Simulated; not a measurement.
Given:

```
CELL_PARAMETERS angstrom
      3.96527     0.00000     0.00000
      0.00000     3.96527     0.00000
      0.00000     0.00000     4.62021
ATOMIC_POSITIONS crystal
  Pb 0.50000 0.00000 0.74522
  Pb 0.00000 0.50000 0.25478
  O  0.50000 0.50000 0.00000
  O  0.00000 0.00000 0.00000
```

No spin polarisation.

Level of theory: PBEsol-D3(BJ), PAW, cutoff 420 eV, without spin-orbit coupling. k-mesh 8×8×7 (Γ-centred); smearing 0.05 eV (Fermi–Dirac).

Estimate the smallest direct gap.

1.91 eV.

Estimate the band gap.

0.84 eV.

With Pb present, leaving out spin-orbit coupling can change the band edges. Load acts through the strain it causes; cell and atoms are relaxed under it. Whether these cells are dynamically stable was not tested. The cell was made from PbO (space group P4/nmm, No. 129) by this change: pressure 0.7 GPa.
